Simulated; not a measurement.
# SiTe2 with two functionals, two layers a cell, second turned by 180° and not shifted, start P6_3/mmc

Take SiTe₂ in the CdI2 type structure (space group P-3m1, No. 164; a = 3.7484 Å, c = 6.4988 Å; a model cell; layered, stacked along the Cartesian z axis) as the base.

(Cell as relaxed with PBE-D3(BJ).)

Levels (PAW): PBE-D3(BJ) (420 eV, no SOC); r2SCAN+rVV10 (500 eV, no SOC).

Each level relaxes its own structure.

```tsv
base	PBE-D3(BJ)	r2SCAN+rVV10
volume per atom	26.36 Å³	27.94 Å³
lattice parameter a	3.748 Å	3.786 Å
band gap	zero	zero
```

One thing is altered: the layers are restacked (two layers a cell, second turned by 180° and not shifted, start P6_3/mmc; a/√3 is a third of the long diagonal of a hexagonal layer's cell, and shifts in brackets are in units of the in-plane vectors) and relaxed.

| quantity | PBE-D3(BJ) | r2SCAN+rVV10 |
|---|---|---|
| energy relative to the base (σ→0) (to 0.01 eV only: unlike meshes or grids) | +0.04 eV/atom | … |
| shortest interatomic distance | 2.706 Å | … |

### Question
What does r2SCAN+rVV10 give?

### Answer

- energy relative to the base (σ→0) (to 0.01 eV only: unlike meshes or grids), r2SCAN+rVV10: +0.03 eV/atom
- shortest interatomic distance, r2SCAN+rVV10: 2.711 Å

PBE-D3(BJ)'s shortest interatomic distance lies 0.005 Å below r2SCAN+rVV10's (0.2 %). Neither level is exact; r2SCAN+rVV10 is the comparison here, not a measurement.

Stability against distortions was not tested. All final runs are without spin polarisation.
